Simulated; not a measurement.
Starting structure for a constructed model of the (0001) surface of wurtzite GaN, Ga-terminated, 2x2 N adatom at H3 (bottom of the slab: 3 H on 4 bottom sites).

```yaml
crystal:
  lattice:
    - [6.43695, 0.00000, 0.00000]
    - [-3.21848, 5.57456, 0.00000]
    - [0.00000, 0.00000, 29.50000]
  atoms:
    - { symbol: N, position: [0.33333, 0.16667, 0.31446] }
    - { symbol: N, position: [0.83333, 0.16667, 0.31446] }
    - { symbol: N, position: [0.33333, 0.66667, 0.31446] }
    - { symbol: N, position: [0.83333, 0.66667, 0.31446] }
    - { symbol: Ga, position: [0.16667, 0.33333, 0.33637] }
    - { symbol: Ga, position: [0.66667, 0.33333, 0.33637] }
    - { symbol: Ga, position: [0.16667, 0.83333, 0.33637] }
    - { symbol: Ga, position: [0.66667, 0.83333, 0.33637] }
    - { symbol: N, position: [0.16667, 0.33333, 0.40333] }
    - { symbol: N, position: [0.66667, 0.33333, 0.40333] }
    - { symbol: N, position: [0.16667, 0.83333, 0.40333] }
    - { symbol: N, position: [0.66667, 0.83333, 0.40333] }
    - { symbol: Ga, position: [0.33333, 0.16667, 0.42523] }
    - { symbol: Ga, position: [0.83333, 0.16667, 0.42523] }
    - { symbol: Ga, position: [0.33333, 0.66667, 0.42523] }
    - { symbol: Ga, position: [0.83333, 0.66667, 0.42523] }
    - { symbol: N, position: [0.33333, 0.16667, 0.49219] }
    - { symbol: N, position: [0.83333, 0.16667, 0.49219] }
    - { symbol: N, position: [0.33333, 0.66667, 0.49219] }
    - { symbol: N, position: [0.83333, 0.66667, 0.49219] }
    - { symbol: Ga, position: [0.16667, 0.33333, 0.51410] }
    - { symbol: Ga, position: [0.66667, 0.33333, 0.51410] }
    - { symbol: Ga, position: [0.16667, 0.83333, 0.51410] }
    - { symbol: Ga, position: [0.66667, 0.83333, 0.51410] }
    - { symbol: N, position: [0.16667, 0.33333, 0.58106] }
    - { symbol: N, position: [0.66667, 0.33333, 0.58106] }
    - { symbol: N, position: [0.16667, 0.83333, 0.58106] }
    - { symbol: N, position: [0.66667, 0.83333, 0.58106] }
    - { symbol: Ga, position: [0.33333, 0.16667, 0.60297] }
    - { symbol: Ga, position: [0.83333, 0.16667, 0.60297] }
    - { symbol: Ga, position: [0.33333, 0.66667, 0.60297] }
    - { symbol: Ga, position: [0.83333, 0.66667, 0.60297] }
    - { symbol: N, position: [0.33333, 0.16667, 0.66992] }
    - { symbol: N, position: [0.83333, 0.16667, 0.66992] }
    - { symbol: N, position: [0.33333, 0.66667, 0.66992] }
    - { symbol: N, position: [0.83333, 0.66667, 0.66992] }
    - { symbol: Ga, position: [0.16667, 0.33333, 0.69183] }
    - { symbol: Ga, position: [0.66667, 0.33333, 0.69183] }
    - { symbol: Ga, position: [0.16667, 0.83333, 0.69183] }
    - { symbol: Ga, position: [0.66667, 0.83333, 0.69183] }
    - { symbol: H, position: [0.33333, 0.16667, 0.27785] }
    - { symbol: H, position: [0.83333, 0.16667, 0.27785] }
    - { symbol: H, position: [0.33333, 0.66667, 0.27785] }
    - { symbol: N, position: [0.00000, 0.50000, 0.72215] }
```

Method: PBE (plane waves to 420 eV, PAW).

Set-up: 44 atoms, 13.1 Å thick at the start with caps and adatoms (thin: gaps and levels are the slab's own); mesh 4x4x1; 0.025 eV smearing; dipole correction on; 8 atoms held, the rest relaxed; start symmetry kept, larger cells not searched; no spin (no spin-polarised run to compare, though such a face may carry moments), no spin-orbit, no U. Held atoms (counted from 1): 9, 10, 11, 12, 13, 14, 15, 16.

Which atoms move most when this structure relaxes, how far, and what energy is gained?

the energy falls by 3.01 eV. In PBE it is, or lies within 0.01 eV a 1x1 cell of, the lowest of the 3 structures of its composition computed so far; subsurface sites and larger cells were not tried. Moves over a fifth of the largest (Å, atoms counted from 1):

```tsv
atom	Δx	Δy	Δz
Ga40	0.00	0.00	-0.46
N44	0.00	0.00	0.43
N33	0.00	0.00	0.39
Ga37	-0.18	0.11	0.18
Ga38	0.18	0.11	0.18
Ga39	0.00	-0.21	0.18
Ga29	0.00	0.00	0.21
H41	-0.01	0.01	0.11
H42	0.01	0.01	0.11
H43	0.00	-0.01	0.11
N34	0.00	-0.02	-0.09
N35	0.02	0.01	-0.09
N36	-0.02	0.01	-0.09
```

Path of the relaxation:

| step | E − E_final (eV) |
|---|---|
| 1 | 3.014 |
| 2 | 1.135 |
| 3 | 0.168 |
| 4 | 0.012 |
| 5 | 0.001 |
| 6 | 0.000 |
